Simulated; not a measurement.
For Si (model structure, from the lonsdaleite type, P6₃/mmc, No. 194), LDA (PAW) gives:

| Item | Result |
|---|---|
| lattice parameter a | 3.802 Å |
| lattice parameter c | 6.290 Å |
| cohesive energy | 5.28 eV/atom |

Problem. What does PBE-D3(BJ) (plane waves, PAW) give for the same quantities?

Solution. 
- lattice constant a: 3.816 Å (rises by 0.4 %)
- lattice parameter c: 6.313 Å (rises by 0.4 %)
- cohesive energy: 4.86 eV/atom (drops by 0.42 eV/atom)

Changes are worked out from the printed values.

Unless a cell is named, each level is at its own relaxed cell (LDA 19.68, PBE-D3(BJ) 19.90 Å³/atom).

The program's density-functional and Hartree–Fock values are scalar-relativistic unless marked +SOC, with PAW data made under PBE.

A model structure was made by putting elements into a prototype or built by hand; it is no filed structure, need not be a known phase, and can be a saddle point held by its symmetry.

The program is an electronic-structure code.
